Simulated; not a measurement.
**Effective masses and thermopower of AlN (F-43m)**

Here is the system:

```
CELL_PARAMETERS angstrom
      0.00000     2.18887     2.18887
      2.18887     0.00000     2.18887
      2.18887     2.18887     0.00000
ATOMIC_POSITIONS crystal
  Al 0.00000 0.00000 0.00000
  N  0.25000 0.25000 0.25000
```

Method: PBE with spin-orbit coupling, rigid bands (plane waves, PAW). How the cell was made: cell and atoms relaxed with PBEsol.

The band gap comes out as 3.32 eV and the electron conductivity mass (300 K, dilute) comes out as 0.38 mₑ. The hole conductivity mass (300 K, dilute) is 1.46 mₑ, the effective density of states N_c (300 K) is 1.9e19 cm⁻³ and the effective density of states N_v (300 K) is 5.1e20 cm⁻³. The density-of-states mass, electrons comes out as 0.82 mₑ and the density-of-states mass, holes comes out as 7.5 mₑ. The Seebeck coefficient, n-type 1e19 cm⁻³, 300 K is -270 μV/K, the best n-type power factor at 300 K for τ = 10 fs (best axis; densities from 1e16 to 1e21 cm⁻³ tried, whether or not they can be reached) is 7.7 μW/(cm·K²) at 1e20 cm⁻³ and the Seebeck coefficient, p-type 1e19 cm⁻³, 300 K is 545 μV/K.

Rigid bands; masses and Seebeck coefficients take one relaxation time τ for all states and one kind of carrier; polarons and phonon drag are left out. Geometry: cell and atoms relaxed with PBEsol.

AlN (F-43m) is not the form stable at room temperature and pressure; it is a metastable, high-pressure, high- or low-temperature or hypothetical form.
